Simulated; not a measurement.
Results of r²SCAN (plane waves, PAW) for P₃N₅ (C2/c, No. 15; cell taken from a computed entry).

Settings: plane-wave cutoff 560 eV, 8×8×4 k mesh (along the axes of the cell as run), Fermi–Dirac smearing 0.01 eV, scalar-relativistic PAW data made under PBE.

Cell (relaxed at this level):

```yaml
crystal:
  lattice:
    - [4.06530, -2.93108, 0.00124]
    - [4.06530, 2.93108, 0.00124]
    - [-3.98879, 0.00000, 8.26965]
  atoms:
    - { symbol: P, position: [0.48263, 0.51737, 0.25000] }
    - { symbol: P, position: [0.51737, 0.48263, 0.75000] }
    - { symbol: P, position: [0.92988, 0.33804, 0.55510] }
    - { symbol: P, position: [0.07012, 0.66196, 0.44490] }
    - { symbol: P, position: [0.66196, 0.07012, 0.94490] }
    - { symbol: P, position: [0.33804, 0.92988, 0.05510] }
    - { symbol: N, position: [0.21050, 0.49990, 0.59992] }
    - { symbol: N, position: [0.78950, 0.50010, 0.40008] }
    - { symbol: N, position: [0.50010, 0.78950, 0.90008] }
    - { symbol: N, position: [0.49990, 0.21050, 0.09992] }
    - { symbol: N, position: [0.49261, 0.77015, 0.19130] }
    - { symbol: N, position: [0.50739, 0.22985, 0.80870] }
    - { symbol: N, position: [0.22985, 0.50739, 0.30870] }
    - { symbol: N, position: [0.77015, 0.49261, 0.69130] }
    - { symbol: N, position: [0.00000, 0.00000, 0.50000] }
    - { symbol: N, position: [0.00000, 0.00000, 0.00000] }
```

### Question
What does this level give for the band gap, smallest direct gap on the k points sampled and Γ–Γ gap?

### Answer

- band gap = 4.14 eV (indirect)
- smallest direct gap on the k points sampled = 4.40 eV
- Γ–Γ gap = 4.89 eV

Measured, for comparison: band gap 5.87 ± 0.2 eV (temperature not stated, no zero-point or thermal correction, soft X-ray emission and absorption; as tabulated in Tolhurst et al. (2016), doi:10.1002/chem.201601149). Computed (rounded) less measured: band gap -1.73 eV.

The result took about 5 core-minutes (a rough figure).

The program is an electronic-structure code.
